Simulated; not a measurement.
Al (fcc), Σ3 (110) twist. One Fe atom replaces one Al atom in a bicrystal of 31 atoms (one solute to 35 Å² of one boundary, a high coverage); atoms relaxed, cell held. Energies count from the site farthest from both boundaries, which lies only 4.2 Å away; negative means that the solute is drawn to the site. The cell is neutral. k-points: Γ-centred 5×7×2 mesh; occupations: Fermi-Dirac, 0.10 eV; spin-polarised, moments started parallel. Spin-orbit coupling is left out.

Sites tried, by distance from the nearest boundary plane (Å): 0.09, 0.09, 0.14, 1.34.

Question: Does Fe segregate by the program with PBE, and with what energy at each site?

Answer: 0.09 Å: -0.43 eV; 0.09 Å: -0.43 eV; 0.14 Å: -1.31 eV; 1.34 Å: -0.33 eV. The most favoured site tried binds it by 1.31 eV.
